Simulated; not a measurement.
BaS₃ (P-42₁m, No. 113) was calculated with r²SCAN+SOC (PAW).

Numerical settings: plane-wave cutoff 560 eV, 6×6×8 k mesh (along the axes of the cell as run), Fermi–Dirac smearing 0.01 eV, PAW data made under PBE.

Cell (measured lattice):

Space group P-42₁m (No. 113); a = b = 6.8710 Å, c = 4.1681 Å, α = β = γ = 90.00°

```tsv
atom	site	symmetry	x	y	z
Ba	2a	-4..	0.0000	0.0000	0.0000
S	2c	2.mm	0.0000	0.5000	0.2060
S	4e	..m	0.1797	0.3203	0.4760
```

Task: Predict the band gap and smallest direct gap on the k points sampled.

Result: 
- band gap = 1.76 eV
- smallest direct gap on the k points sampled = 1.77 eV

Note: cell and atoms aren't relaxed at this level (largest force component 0.05 eV/Å, pressure 0.9 GPa).

The computed numbers hold no vibrational or temperature effects.

Computing time: very roughly 13 core-minutes.

The program is a quantum-chemistry and plane-wave code.
